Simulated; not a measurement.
Consider a 120-atom cell of (Ga,Al)2O3 started in the beta-gallia structure, site fractions Ga 0.500, Al 0.500, short-range order -0.33 in the first shell of the mixed sites (0 is random, a negative value favours unlike neighbours), space group P1 at the end. Its start:

```
CELL_PARAMETERS angstrom
     -0.00012    -9.01931     0.00018
     11.82962     0.00021    -2.92106
     -0.00467    -0.00023    11.54771
ATOMIC_POSITIONS crystal
  Al 0.99806 0.08999 0.39716
  Al 0.00099 0.09260 0.89834
  Ga 0.33504 0.09123 0.39716
  Ga 0.33396 0.09085 0.90002
  Al 0.16744 0.59025 0.39789
  Al 0.16597 0.59156 0.89835
  Ga 0.66813 0.09024 0.39866
  Ga 0.66591 0.09078 0.89686
  Ga 0.49969 0.58832 0.39657
  Ga 0.50256 0.59155 0.89935
  Ga 0.83276 0.59314 0.40013
  Al 0.83176 0.58910 0.89644
  Al 0.00066 0.91176 0.10530
  Ga 0.99856 0.90732 0.60155
  Ga 0.33245 0.90960 0.10229
  Al 0.33713 0.91088 0.60250
  Al 0.16694 0.41008 0.10530
  Al 0.16637 0.40989 0.60156
  Ga 0.66458 0.91040 0.10258
  Ga 0.66473 0.90924 0.59974
  Ga 0.50099 0.41228 0.10312
  Ga 0.50043 0.40769 0.59921
  Al 0.83124 0.41180 0.10321
  Ga 0.83320 0.40945 0.60166
  Ga 0.99864 0.65683 0.15212
  Al 0.99939 0.65624 0.65995
  Al 0.33389 0.65741 0.15999
  Ga 0.33258 0.65775 0.65416
  Al 0.16791 0.15906 0.15978
  Ga 0.16556 0.15773 0.65396
  Al 0.66607 0.65842 0.15918
  Al 0.66826 0.65890 0.66062
  Al 0.49759 0.16064 0.16095
  Al 0.50274 0.15887 0.66005
  Ga 0.83383 0.15943 0.15331
  Al 0.83226 0.15875 0.66015
  Ga 0.00211 0.34233 0.34452
  Ga 0.99789 0.34411 0.84694
  Al 0.33338 0.34230 0.34056
  Ga 0.33415 0.34352 0.84366
  Ga 0.16865 0.84105 0.34621
  Ga 0.16615 0.84160 0.84434
  Al 0.66486 0.34041 0.33856
  Al 0.66774 0.34234 0.84002
  Al 0.50145 0.83974 0.34054
  Al 0.50041 0.84004 0.83745
  Al 0.83184 0.84155 0.33742
  Ga 0.83324 0.84143 0.84582
  O  0.00807 0.16265 0.05272
  O  0.99163 0.15940 0.55174
  O  0.33304 0.16189 0.05973
  O  0.34133 0.16517 0.55625
  O  0.17350 0.66035 0.05319
  O  0.15951 0.66040 0.55199
  O  0.65814 0.16349 0.05639
  O  0.66750 0.16037 0.55874
  O  0.50012 0.65930 0.06025
  O  0.50697 0.66220 0.55544
  O  0.82483 0.65851 0.05057
  O  0.83388 0.66165 0.56082
  O  0.99196 0.83432 0.44162
  O  0.00056 0.83686 0.95317
  O  0.34214 0.83960 0.44879
  O  0.33977 0.83611 0.94228
  O  0.17366 0.33966 0.44768
  O  0.16704 0.33896 0.95120
  O  0.66800 0.83874 0.43962
  O  0.65931 0.83681 0.94344
  O  0.49927 0.33858 0.43907
  O  0.50713 0.33990 0.94363
  O  0.82739 0.33535 0.44190
  O  0.82542 0.34140 0.94918
  O  0.00727 0.17150 0.28361
  O  0.99407 0.17180 0.78400
  O  0.33224 0.17657 0.28065
  O  0.33974 0.17323 0.78079
  O  0.17402 0.67046 0.28395
  O  0.16084 0.67014 0.78318
  O  0.65997 0.17655 0.28263
  O  0.66731 0.17549 0.78057
  O  0.50007 0.67446 0.28085
  O  0.50603 0.67586 0.78202
  O  0.82727 0.67617 0.28078
  O  0.83319 0.66845 0.78224
  O  0.99404 0.82789 0.21489
  O  0.99950 0.82092 0.71701
  O  0.33838 0.82311 0.21821
  O  0.33941 0.82887 0.71459
  O  0.17242 0.32572 0.21515
  O  0.16382 0.32861 0.71414
  O  0.66580 0.82422 0.21826
  O  0.66324 0.82374 0.71674
  O  0.49807 0.32629 0.21929
  O  0.50774 0.32438 0.71713
  O  0.82685 0.32907 0.21477
  O  0.82893 0.32414 0.71845
  O  0.99966 0.49022 0.12659
  O  0.00509 0.49618 0.62671
  O  0.32761 0.49768 0.12941
  O  0.32864 0.49378 0.62786
  O  0.16195 0.99815 0.12907
  O  0.17191 0.99234 0.62515
  O  0.67191 0.49990 0.13124
  O  0.66630 0.50062 0.62876
  O  0.49828 0.00228 0.13116
  O  0.49579 0.99948 0.62825
  O  0.83764 0.99538 0.12764
  O  0.83265 0.99999 0.63151
  O  0.00469 0.50667 0.37109
  O  0.99981 0.51042 0.87544
  O  0.32724 0.50213 0.37232
  O  0.32856 0.50748 0.87187
  O  0.16157 0.00629 0.37365
  O  0.16087 0.00607 0.87151
  O  0.66791 0.49859 0.36970
  O  0.67196 0.50147 0.86986
  O  0.50076 0.99823 0.36900
  O  0.50014 0.99832 0.86895
  O  0.83871 0.00166 0.36919
  O  0.83979 0.00690 0.87550
```

The mixing enthalpy is taken against the end members in the beta-gallia type (which need not be the stable form of Al2O3), relaxed in the same cell and mesh.

All values below come from PBE (plane waves to 420 eV, PAW). Scalar-relativistic, without spin–orbit coupling; PBE gaps are too small against experiment. Its k-point mesh 3×2×2, Fermi–Dirac width 0.01 eV.

```tsv
end member	weight	volume per atom (Å³)
Ga2O3	0.500	10.96
Al2O3	0.500	9.65
```

Predict the alloy's volume, bond lengths, mixing enthalpy and gap.


- volume per atom = 10.28 Å³
- Al–O bonds = 1.896 Å on average, from 1.765 to 2.052 (124)
- Ga–O bonds = 1.947 Å on average, from 1.844 to 2.162 (116)
- mixing enthalpy per site of the mixed sublattice = 7 meV
- departure of the mean lattice parameter from Vegard's line = under 0.15 %, inside the noise of the relaxations
- PBE gap over the mesh and listed points off it = 3.01 eV
